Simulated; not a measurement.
System: Te vacancy in BeTe (F-43m) (charge state +2). The step: one Te atom jumps into the vacancy from a nearby Te site; the atom moves 4.05 Å along (0.00, -0.51, 0.51) of the unit cell; the moving atom starts with neighbours Be at 2.36, 2 Be at 2.45, Be at 2.48 Å and ends with Be at 2.36, 2 Be at 2.46, Be at 2.48 Å. A PBE band (plane-wave PAW, the Γ point alone, 64 host sites, 44 SCF runs with any check of the saddle's order, static, no finite-size correction) gives a forward barrier of 1.86 eV. The saddle point's order was not checked. The charge state is imposed; whether it is stable for some Fermi level was not computed. Forms of the defect that were not tried may lie lower.

Single points at the band's start and saddle point can refine it. Rough cost of one point, in units of the band's mean SCF on the same machine:

```csv
Level,Cost of one point
"PBE, a 2×2×2 k-point mesh shifted by half a step",about 10
"r2SCAN at 500 eV, the Γ point alone",about 4
```

Which of these move the barrier by more than 0.1 eV, and how far does each move it?

PBE, a 2×2×2 k-point mesh shifted by half a step: +0.32 eV; r2SCAN at 500 eV, the Γ point alone: +0.13 eV. Each functional is compared with PBE at the same k-points.

The program is an electronic-structure code.
